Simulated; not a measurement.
# Response to strain in IrO2

Take IrO2 in the rutile structure (space group P4_2/mnm, No. 136; a = 4.4876 Å, c = 3.1617 Å) as the base. Axes: x, y, z lie along a, b, c of the conventional cell.

Strains are applied to the cell and any free atomic positions relax; under biaxial strain the out-of-plane vector relaxes too.

All numbers come from r2SCAN (PAW; 500 eV plane waves; no spin-orbit coupling), earlier PAW set.

Notes on the quantities. pressure: mean of the normal stresses, compression positive.

| case | shortest interatomic distance | pressure |
|---|---|---|
| base | 1.958 Å | 0.0 GPa |
| biaxial strain +0.27 %, plane normal [001], relaxed out of plane | 1.962 Å | -0.9 GPa |
| biaxial strain +1.27 %, plane normal [001], relaxed out of plane | 1.974 Å | (withheld) |
| biaxial strain +1.60 %, plane normal [001], relaxed out of plane | (withheld) | -4.8 GPa |
| isotropic strain −0.58 % | 1.946 Å | (withheld) |
| isotropic strain +1.02 % | 1.980 Å | -8.6 GPa |

### Question
What belongs in the blanks?

### Answer

- biaxial strain +1.27 %, plane normal [001], relaxed out of plane, pressure: -3.9 GPa
- biaxial strain +1.60 %, plane normal [001], relaxed out of plane, shortest interatomic distance: 1.979 Å
- isotropic strain −0.58 %, pressure: 5.5 GPa

Without a gap, meshes like the base's 11×11×15 leave anisotropic stresses uncertain by several tenths of a GPa, and small strain energies with them. Whether these cells are dynamically stable was not tested. No Hubbard U is applied, and correlation can decide whether such a compound is a metal. The final runs are not spin-polarised.
